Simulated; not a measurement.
Consider this model of liquid or glassy (it is in mid-quench) Ti20O40Cu. The frame is taken from the quench, at a set temperature of 1885 K (mean kinetic temperature of the ramp that ends there 2168 K), run with the CHGNet potential and a short-range wall. O atoms were pushed apart under 1.9 Å during the dynamics, to hinder bonds among them. The volume is set by the preparation, not predicted. It is a model cell: composition and starting density were chosen by hand, and all elements were melted together. Levels lie close to the Fermi energy in this frame, and no moments were tried. The stretch lasted under a few ps.

```
CELL_PARAMETERS angstrom
      9.07672     0.00000     0.00000
      0.00000     9.07672     0.00000
      0.00000     0.00000     9.07672
ATOMIC_POSITIONS crystal
  Ti 0.29773 0.93065 0.20385
  Ti 0.80368 0.50680 0.12623
  Ti 0.98536 0.00232 0.42783
  Ti 0.95941 0.86175 0.09694
  Ti 0.23623 0.85601 0.85027
  Ti 0.09061 0.32739 0.56372
  Ti 0.34891 0.05550 0.56528
  Ti 0.63475 0.35946 0.85440
  Ti 0.05553 0.25591 0.12610
  Ti 0.71924 0.55088 0.53553
  Ti 0.10268 0.68406 0.57046
  Ti 0.87017 0.68628 0.80313
  Ti 0.68630 0.19320 0.22794
  Ti 0.28092 0.36912 0.78807
  Ti 0.47675 0.71985 0.72283
  Ti 0.39606 0.32756 0.14594
  Ti 0.70077 0.17286 0.56502
  Ti 0.96592 0.12114 0.82032
  Ti 0.67745 0.81717 0.20886
  Ti 0.39200 0.62766 0.31817
  O  0.47750 0.80012 0.27945
  O  0.86341 0.89143 0.90786
  O  0.52067 0.24619 0.31598
  O  0.18787 0.81398 0.07493
  O  0.15346 0.02148 0.81938
  O  0.57816 0.04137 0.57168
  O  0.80505 0.12834 0.37605
  O  0.66290 0.00504 0.14525
  O  0.18728 0.49083 0.57195
  O  0.30224 0.09390 0.11521
  O  0.91382 0.61889 0.57898
  O  0.03128 0.30234 0.75701
  O  0.90016 0.33974 0.15652
  O  0.54685 0.61280 0.47176
  O  0.80281 0.56917 0.32047
  O  0.38411 0.56153 0.79113
  O  0.09265 0.99580 0.26222
  O  0.40975 0.52879 0.15930
  O  0.66054 0.67566 0.06840
  O  0.80365 0.49116 0.88045
  O  0.32717 0.84053 0.62545
  O  0.45039 0.83757 0.89258
  O  0.18397 0.71606 0.37248
  O  0.92380 0.36946 0.48744
  O  0.72954 0.21125 0.86254
  O  0.93167 0.66220 0.05698
  O  0.67725 0.70650 0.69994
  O  0.98427 0.08677 0.02980
  O  0.87140 0.08816 0.66114
  O  0.64433 0.34845 0.09387
  O  0.33471 0.03488 0.39258
  O  0.07278 0.88243 0.55587
  O  0.23526 0.36571 0.26588
  O  0.10154 0.71341 0.75926
  O  0.86133 0.85777 0.27693
  O  0.63787 0.37168 0.56632
  O  0.10845 0.14184 0.45623
  O  0.44038 0.28817 0.91486
  O  0.16240 0.35640 0.96408
  O  0.35019 0.24297 0.63431
  Cu 0.99278 0.61786 0.27950
```

Computed with PBE, scalar-relativistic without spin-orbit coupling (plane waves to 420 eV, PAW). Sampling: the zone centre alone; Fermi-Dirac width 0.1 eV; no spin polarisation, though the count of electrons is odd. One k-point is coarse where levels lie close to the Fermi energy, as here: forces can move by some tenths of an eV/Å on a denser mesh.

Q: What static pressure (without the ions' kinetic part) does the frame have on this sampling and cutoff?

A: 56.7 kbar

Q: List the forces that the calculation returns.

A: 
| atom | Fx | Fy | Fz |
|---|---|---|---|
| Ti1 | -1.29 | 1.05 | 1.02 |
| Ti2 | -3.55 | 4.02 | -2.24 |
| Ti3 | -0.97 | -0.41 | 0.25 |
| Ti4 | 3.03 | 2.02 | -1.45 |
| Ti5 | 1.25 | -1.94 | 1.49 |
| Ti6 | -3.09 | -3.07 | -3.22 |
| Ti7 | 0.46 | -1.79 | 3.02 |
| Ti8 | -1.36 | 2.37 | 1.72 |
| Ti9 | 8.44 | -2.71 | -1.25 |
| Ti10 | 1.38 | -0.65 | -1.52 |
| Ti11 | 0.85 | 0.27 | -3.61 |
| Ti12 | -0.25 | -0.06 | 1.61 |
| Ti13 | -0.64 | -1.16 | -1.31 |
| Ti14 | 0.93 | 0.58 | 2.37 |
| Ti15 | -0.54 | 1.91 | 0.89 |
| Ti16 | -1.40 | -1.37 | 0.73 |
| Ti17 | 3.96 | 1.72 | -0.75 |
| Ti18 | 0.28 | -0.32 | 1.84 |
| Ti19 | -2.98 | -1.38 | -1.47 |
| Ti20 | -2.00 | 0.18 | 3.02 |
| O21 | -0.65 | 1.37 | -0.86 |
| O22 | 0.70 | -2.19 | -0.80 |
| O23 | -0.10 | -0.09 | -0.81 |
| O24 | -0.78 | -0.01 | -2.46 |
| O25 | 0.28 | 1.33 | -0.94 |
| O26 | -3.26 | -2.04 | 0.54 |
| O27 | -0.40 | 0.12 | 1.39 |
| O28 | -0.63 | 1.10 | -0.25 |
| O29 | 2.61 | 1.79 | 0.92 |
| O30 | 1.27 | 1.55 | -0.92 |
| O31 | -0.89 | 1.47 | 2.05 |
| O32 | 0.97 | -0.39 | -0.27 |
| O33 | -2.35 | -0.37 | 1.67 |
| O34 | -2.25 | 0.68 | -0.94 |
| O35 | -2.28 | -0.33 | 0.25 |
| O36 | -0.12 | -1.64 | -0.29 |
| O37 | -0.06 | -1.53 | -2.65 |
| O38 | 1.09 | 0.45 | -1.41 |
| O39 | 0.30 | 0.70 | 1.51 |
| O40 | -0.33 | 1.25 | -0.87 |
| O41 | 1.19 | -0.58 | 1.58 |
| O42 | -1.76 | -0.46 | -1.84 |
| O43 | 1.53 | -1.99 | -1.72 |
| O44 | -0.56 | 0.05 | 0.13 |
| O45 | 1.99 | -3.08 | -1.19 |
| O46 | 1.38 | -0.61 | -0.34 |
| O47 | 1.74 | -0.76 | 0.24 |
| O48 | -0.34 | 1.40 | 0.92 |
| O49 | -1.81 | -1.06 | -2.85 |
| O50 | -0.35 | 1.38 | -0.92 |
| O51 | 0.81 | -0.86 | -3.71 |
| O52 | -1.60 | 0.82 | -0.42 |
| O53 | -0.52 | -1.67 | -1.35 |
| O54 | -0.50 | 0.19 | 5.35 |
| O55 | 0.56 | -0.46 | 1.06 |
| O56 | -0.01 | -0.94 | 2.63 |
| O57 | 1.16 | 3.13 | 2.69 |
| O58 | -0.69 | 1.20 | -0.42 |
| O59 | 0.44 | -0.58 | 1.88 |
| O60 | -1.39 | 1.58 | 1.26 |
| Cu61 | 3.10 | 0.84 | 0.98 |
(forces in eV/Å)
